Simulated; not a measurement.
Base system: ZnF2 in the rutile structure (space group P4_2/mnm, No. 136).

```
ZnF2
1.0
    4.80114     0.00000     0.00000
    0.00000     4.80114     0.00000
    0.00000     0.00000     3.17490
Zn F
2 4
Direct
  0.00000   0.00000   0.00000
  0.50000   0.50000   0.50000
  0.30440   0.30440   0.00000
  0.80440   0.19560   0.50000
  0.19560   0.80440   0.50000
  0.69560   0.69560   0.00000
```

Cartesian axes are those of the cell as printed.

Calculations: unnamed code, PBE, PAW, cutoff 420 eV, no spin-orbit coupling.

Base values:

| Item | Value |
|---|---|
| Electron mass | 0.41 mₑ along c, 0.45 mₑ across (at Γ) |

One thing is altered: uniaxial strain ε_xx = +2.40 %, all other strain components held at zero, atoms relaxed at fixed cell.

**Question.** How does this affect the electron mass and stress?

**Answer.** The electron mass becomes 0.41 mₑ along z, 0.45 mₑ across (at Γ) (base: 0.41 mₑ along c, 0.45 mₑ across (at Γ)); the stress (xx, yy, zz, yz, xz, xy; compression positive) is (-2.47, -1.66, -1.83, 0.00, 0.00, 0.00) GPa.

The levels and masses belong to the bands next to the band gap. Masses are band curvatures over ±0.01 Å⁻¹ around the edge. No phonon test of stability was made.
